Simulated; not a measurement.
Given:

```
CELL_PARAMETERS angstrom
      0.00000     3.13360     3.20214
      3.13360     0.00000     3.20214
      3.13360     3.13360     0.00000
ATOMIC_POSITIONS crystal
  Mg 0.75000 0.75000 0.75000
  Mg 0.25000 0.25000 0.25000
  Ge 0.00000 0.00000 0.00000
```

Level of theory: PBEsol with spin-orbit coupling, rigid bands (plane waves, PAW). Condition of this run: biaxial stress xx = yy = 2 GPa (compression positive) (the target of the relaxation). How the cell was made: cell and atoms relaxed with PBEsol, then loaded as said.

### Question
Is this a good metal at this level?

### Answer
No. No gap shows, but r2SCAN opens one on the same cell, so the missing gap may be the functional's error (that test had no spin-orbit coupling). N(E_F) = 0.059 states/eV a cell at 300 K and the Drude plasma energy along the best axis is 0.39 eV, several times under that of a simple or noble metal.
